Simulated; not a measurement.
Base system: CsPbCl3 in the cubic perovskite structure (space group Pm-3m, No. 221; a = 5.619 Å).

Modification: a hydrostatic pressure of 18 GPa.

Levels (PAW): PBEsol (420 eV, no SOC); PBEsol+SOC (420 eV, with spin-orbit coupling).

The geometry is relaxed with PBEsol.

| Property | Result |
|---|---|
| PBEsol band gap | zero |
| PBEsol pressure | 18.0 GPa |

Question: Predict the band gap and pressure from PBEsol+SOC.

Answer: The band gap changes from zero to 0.84 eV; the pressure shrinks by 0.6 GPa to 17.4 GPa.

Single points use the geometry relaxed with PBEsol. The mesh was chosen for an insulator and is coarse for the gapless case. Differences between runs with and without spin-orbit coupling are approximate. Spin-orbit coupling, missing from the scalar runs, can matter with Pb. Load acts through the strain it causes; cell and atoms are relaxed under it. Stability against distortions was not tested. Competing high-pressure phases were not computed. The runs without spin-orbit coupling are not spin-polarised. Many cubic perovskites are stable only at high temperature; tilts and polar distortions were not tested. This is not the structure that CsPbCl3 has at room temperature and ambient pressure. A zero or small gap of CsPbCl3 under pressure 18 GPa can be the functional's error rather than a property of the material.
